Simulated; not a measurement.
**ZnS (P3m1, No. 156, 36 atoms in the cell; start mp-557026; a measured phase of this formula has another space group)**

Method: PBEsol (plane waves, PAW).

Settings: plane-wave cutoff 520 eV, 12×12×1 k mesh (along the axes of the cell as run), Fermi–Dirac smearing 0.01 eV, scalar-relativistic PAW data made under PBE.

Cell (relaxed at this level):

```
ZnS
1.0
    3.78610     0.00000     0.00000
   -1.89305     3.27886     0.00000
    0.00000     0.00000    55.71046
Zn S
18 18
Direct
  0.00000   0.00000   0.16669
  0.00000   0.00000   0.55550
  0.33333   0.66667   0.72221
  0.66667   0.33333   0.27774
  0.00000   0.00000   0.66671
  0.33333   0.66667   0.05564
  0.66667   0.33333   0.61109
  0.66667   0.33333   0.11117
  0.66667   0.33333   0.44438
  0.33333   0.66667   0.22221
  0.66667   0.33333   0.77781
  0.66667   0.33333   0.94452
  0.33333   0.66667   0.38878
  0.00000   0.00000   0.33326
  0.33333   0.66667   0.83342
  0.00000   0.00000   0.00014
  0.33333   0.66667   0.50000
  0.00000   0.00000   0.88892
  0.66667   0.33333   0.98623
  0.33333   0.66667   0.54162
  0.33333   0.66667   0.43041
  0.00000   0.00000   0.04176
  0.66667   0.33333   0.48609
  0.66667   0.33333   0.65280
  0.66667   0.33333   0.15280
  0.33333   0.66667   0.76384
  0.00000   0.00000   0.70833
  0.66667   0.33333   0.81952
  0.00000   0.00000   0.37490
  0.00000   0.00000   0.93056
  0.00000   0.00000   0.59713
  0.33333   0.66667   0.26385
  0.33333   0.66667   0.87504
  0.33333   0.66667   0.09728
  0.66667   0.33333   0.31937
  0.00000   0.00000   0.20833
```

```json
{
  "band_gap": "2.10 eV (on the SCF k mesh)"
}
```

Note: the relaxation could not lower the start's symmetry, so the cell can be a saddle point above a distorted one.

The computed numbers hold no vibrational or temperature effects.

Computing time: roughly 19 core-minutes.

A start named mp-… is a Materials Project structure, which need not be a measured phase.
